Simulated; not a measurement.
**OH on the 1x1 (101) surface of anatase TiO2 (cut with top plane O), one in a 2x1 cell, started at the site 'over Ti at depth 0.9 Å'**

These are PBE (plane waves to 420 eV, PAW) values and carry that method's errors.

Model: 38-atom slab, 9.4 Å thick at the start under the adsorbate (thin: gaps and levels are the slab's own), 3x4x1 mesh, Fermi-Dirac 0.01 eV, dipole correction, 14 atoms held, the rest relaxed; no symmetry held; spin-polarised, ending with about 1.0 μB a cell; orders that need a larger cell were not tried, no spin-orbit, no U, no dispersion correction. At the end it is bonded to Ti. In PBE this state lies 0.06 eV over the lowest of the starts that converged ('top O #2').

```
Item                                                                                                                     Value
--------------------------------------------------------------------------------------  --------------------------------------
adsorption energy against H2O(g) − ½ H2(g)                                                                             2.35 eV
gap of the slab on its k-mesh                                                                                          0.81 eV
highest filled level below the top vacuum level                                                                        7.16 eV
change of the step from the bottom to the top vacuum level, against the clean slab                                    -0.30 eV
energy released by relaxation                                                                                          0.50 eV
height of the binding atom over the mean of the host atoms within 0.3 Å of the top one                                125.0 pm
magnetic moment of the cell                                                                                            1.00 μB
nearest host atoms of the binding atom                                                  Ti at 2.08 Å, O at 2.16 Å, O at 2.76 Å
largest move of a host atom                                                                                             0.13 Å
cost                                                                                                   roughly 50 core-minutes
```

A negative adsorption energy means that the adsorbate is more stable on the surface than in its reference.
